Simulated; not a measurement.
Band offsets of MgSe less BeTe at a (110) junction, both in the zinc blende type (MgSe held in this type, which need not be the stable form) on the lattice of Ge, plain interfaces, from a 7/7 superlattice relaxed at PBE. Every level ran on that geometry; hybrids on coarser meshes.

Methods: PBE (plane waves to 420 eV, PAW); r2SCAN (plane waves to 500 eV, PAW); HSE06 (plane waves to 420 eV, PAW); HSE06 with spin-orbit coupling (plane waves to 420 eV, PAW). Geometries and values that name no level are of the first. Values not marked SOC have no spin–orbit coupling. Its k-point mesh 6×4×1, Fermi–Dirac width 0.01 eV. HSE06 ran on meshes of its own (5×4×5, 4×3×1, 4×3×4); its edges and gaps are taken over the mesh and over extra points off it, mostly where PBE has its edges.

```
level      valence offset (eV)  conduction offset (eV)  alignment
---------  -------------------  ----------------------  ---------
PBE                      -1.31                       –          –
r2SCAN                   -1.45                   -0.64    type II
HSE06+SOC                    ?                       ?          ?
```

Some entries are withheld; supply them.


- HSE06+SOC, valence offset (eV): -1.70
- HSE06+SOC, conduction offset (eV): -0.76
- HSE06+SOC, alignment: type II

Against the last row, PBE's valence offset differs by +0.39 eV (PBE less that row).
